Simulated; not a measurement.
## What biaxial strain −2.39 %, plane normal [001] does to NbN

Take NbN in the rock salt structure (space group Fm-3m, No. 225; a = 4.4221 Å; relaxed with 0.1 eV smearing) as the base. Axes: x, y, z lie along the cube axes.

It is then changed as follows: biaxial strain −2.39 %, plane normal [001] (Cartesian); in-plane vectors clamped, the third vector and the atoms free.

Level of theory: PBE (PAW; 420 eV plane waves; no spin-orbit coupling). Γ-centred 22×22×22 mesh, Fermi–Dirac width 0.1 eV.

| quantity | base | changed | shift |
|---|---|---|---|
| volume per atom | 10.81 Å³ | 10.41 Å³ | -0.40 Å³ |
| space group | Fm-3m (No. 225) | I4/mmm (No. 139) | – |
| shortest interatomic distance | 2.211 Å | 2.158 Å | -0.053 Å |
| energy relative to the base (free energy F) | 0 meV/atom | +31 meV/atom | +31 meV/atom |
| band gap | zero | zero | – |
| out-of-plane strain | – | +1.11 % | – |
| ratio −ε⊥/ε∥ | – | 0.47 | – |
| mean in-plane stress (compression positive) | – | +20.1 GPa | – |

Final structure (turned so that z lies along the plane normal):

```yaml
crystal:
  lattice:
    - [3.05214, 0.00000, 0.00000]
    - [0.00000, 3.05214, 0.00000]
    - [1.52607, -1.52607, 2.23567]
  atoms:
    - { symbol: N, position: [0.00000, 0.00000, 0.00000] }
    - { symbol: Nb, position: [0.50000, 0.50000, 0.00000] }
```

No symmetry-breaking start was tried, so stability is untested.
